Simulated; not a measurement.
Step 1 of the relaxation of Ge on the Sn site in beta tin, charge 0: positions (Å) and forces (eV/Å). Method: PBE, PAW (plane waves to 420 eV). 5×5×3 Γ-centred k-points, no spin polarisation. The relaxation began from host sites. No random moves were made, so the site's symmetry is held.

```
32
Lattice="5.9431 5.9431 0.0000 -5.9431 5.9431 0.0000 0.0000 0.0000 12.8681" Properties=species:S:1:pos:R:3:forces:R:3 pbc="T T T"
Ge     0.0000     0.0000     0.0000    0.0000    0.0000    0.0000
Sn    -2.9716     2.9716     1.6085    0.0000    0.0000   -0.0022
Sn     0.0000     2.9716     0.8043    0.0000   -0.3360   -0.0992
Sn    -2.9716     5.9431     2.4128   -0.0551    0.0000   -0.0434
Sn     2.9716     2.9716     1.6085    0.0000    0.0000   -0.0022
Sn     0.0000     5.9431     0.0000    0.0000    0.0000    0.0000
Sn     2.9716     5.9431     2.4128    0.0551    0.0000   -0.0434
Sn     0.0000     8.9147     0.8043    0.0000    0.3360   -0.0992
Sn     0.0000     0.0000     3.2170    0.0000    0.0000   -0.2408
Sn    -2.9716     2.9716     4.8255    0.0000    0.0000    0.0108
Sn     0.0000     2.9716     4.0213    0.0000   -0.0020    0.0020
Sn    -2.9716     5.9431     5.6298   -0.0049    0.0000    0.0027
Sn     2.9716     2.9716     4.8255    0.0000    0.0000    0.0108
Sn     0.0000     5.9431     3.2170    0.0000    0.0000    0.0003
Sn     2.9716     5.9431     5.6298    0.0049    0.0000    0.0027
Sn     0.0000     8.9147     4.0213    0.0000    0.0020    0.0020
Sn     0.0000     0.0000     6.4340    0.0000    0.0000    0.0000
Sn    -2.9716     2.9716     8.0425    0.0000    0.0000   -0.0108
Sn     0.0000     2.9716     7.2383    0.0000   -0.0049   -0.0027
Sn    -2.9716     5.9431     8.8468   -0.0020    0.0000   -0.0020
Sn     2.9716     2.9716     8.0425    0.0000    0.0000   -0.0108
Sn     0.0000     5.9431     6.4340    0.0000    0.0000    0.0000
Sn     2.9716     5.9431     8.8468    0.0020    0.0000   -0.0020
Sn     0.0000     8.9147     7.2383    0.0000    0.0049   -0.0027
Sn     0.0000     0.0000     9.6510    0.0000    0.0000    0.2408
Sn    -2.9716     2.9716    11.2596    0.0000    0.0000    0.0022
Sn     0.0000     2.9716    10.4553    0.0000   -0.0551    0.0434
Sn    -2.9716     5.9431    12.0638   -0.3360    0.0000    0.0992
Sn     2.9716     2.9716    11.2596    0.0000    0.0000    0.0022
Sn     0.0000     5.9431     9.6510    0.0000    0.0000   -0.0003
Sn     2.9716     5.9431    12.0638    0.3360    0.0000    0.0992
Sn     0.0000     8.9147    10.4553    0.0000    0.0551    0.0434
```

The cell's energy here lies 0.13 eV above the relaxed end, reached after 4 steps.
